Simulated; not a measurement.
## (MgSe)7/(ZnTe)7 zinc blende (110) superlattice on ZnTe (MgSe held in this type, which need not be the stable form)

A (110) superlattice of 7 layers of MgSe and 7 of ZnTe (both in the zinc blende type), in-plane lattice that of ZnTe; the cell holds Mg7Se7Zn7Te7 (MgSe held in this type, which need not be the stable form).

Method: PBE (plane waves to 420 eV, PAW). Spin–orbit coupling is left out; with elements this heavy it can move edges by tenths of an eV. Its k-point mesh 6×4×1, Fermi–Dirac width 0.01 eV.

The period comes out as 29.78 Å. The in-plane lattice vector comes out as 4.370 Å and the PBE gap of the superlattice over the mesh and listed points off it is 1.11 eV.

```yaml
crystal:
  lattice:
    - [4.36992, 0.00000, 0.00000]
    - [0.00000, 6.18000, 0.00000]
    - [0.00000, 0.00000, 29.77929]
  atoms:
    - { symbol: Mg, position: [0.00000, 0.02314, 0.00178] }
    - { symbol: Se, position: [0.50000, 0.25983, 0.00024] }
    - { symbol: Mg, position: [0.50000, 0.52279, 0.06936] }
    - { symbol: Se, position: [0.00000, 0.76229, 0.07054] }
    - { symbol: Mg, position: [0.00000, 0.02216, 0.13968] }
    - { symbol: Se, position: [0.50000, 0.26362, 0.13907] }
    - { symbol: Mg, position: [0.50000, 0.52135, 0.20885] }
    - { symbol: Se, position: [0.00000, 0.76277, 0.20885] }
    - { symbol: Mg, position: [0.00000, 0.02216, 0.27802] }
    - { symbol: Se, position: [0.50000, 0.26362, 0.27862] }
    - { symbol: Mg, position: [0.50000, 0.52279, 0.34833] }
    - { symbol: Se, position: [0.00000, 0.76229, 0.34716] }
    - { symbol: Mg, position: [0.00000, 0.02314, 0.41591] }
    - { symbol: Se, position: [0.50000, 0.25983, 0.41745] }
    - { symbol: Zn, position: [0.50000, 0.48309, 0.48792] }
    - { symbol: Te, position: [0.00000, 0.73416, 0.48932] }
    - { symbol: Zn, position: [0.00000, 0.98161, 0.56274] }
    - { symbol: Te, position: [0.50000, 0.23260, 0.56158] }
    - { symbol: Zn, position: [0.50000, 0.48233, 0.63516] }
    - { symbol: Te, position: [0.00000, 0.73224, 0.63579] }
    - { symbol: Zn, position: [0.00000, 0.98313, 0.70885] }
    - { symbol: Te, position: [0.50000, 0.23302, 0.70885] }
    - { symbol: Zn, position: [0.50000, 0.48233, 0.78253] }
    - { symbol: Te, position: [0.00000, 0.73224, 0.78190] }
    - { symbol: Zn, position: [0.00000, 0.98161, 0.85495] }
    - { symbol: Te, position: [0.50000, 0.23260, 0.85611] }
    - { symbol: Zn, position: [0.50000, 0.48309, 0.92978] }
    - { symbol: Te, position: [0.00000, 0.73416, 0.92837] }
```
